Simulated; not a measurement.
**Cu, response to strain**

The reference is Cu in the fcc (Cu type) structure (space group Fm-3m, No. 225; a = 3.5768 Å; relaxed with 0.1 eV smearing). Axes: x, y, z lie along the cube axes.

Strains are applied to the cell and any free atomic positions relax; under biaxial strain the out-of-plane vector relaxes too.

Method: r2SCAN (plane waves to 500 eV, PAW, no SOC).

Candidates:
(a) biaxial strain −0.50 %, plane normal [001], relaxed out of plane
(b) biaxial strain −1.00 %, plane normal [001], relaxed out of plane
(c) biaxial strain −3.00 %, plane normal [001], relaxed out of plane

Problem. Order them by out-of-plane strain, highest first.

Solution. (c) biaxial strain −3.00 %, plane normal [001], relaxed out of plane (+4.09 %), (b) biaxial strain −1.00 %, plane normal [001], relaxed out of plane (+1.39 %), (a) biaxial strain −0.50 %, plane normal [001], relaxed out of plane (+0.70 %)

Whether these cells are dynamically stable was not tested. All final runs are without spin polarisation.

The program is a quantum-chemistry and plane-wave code.
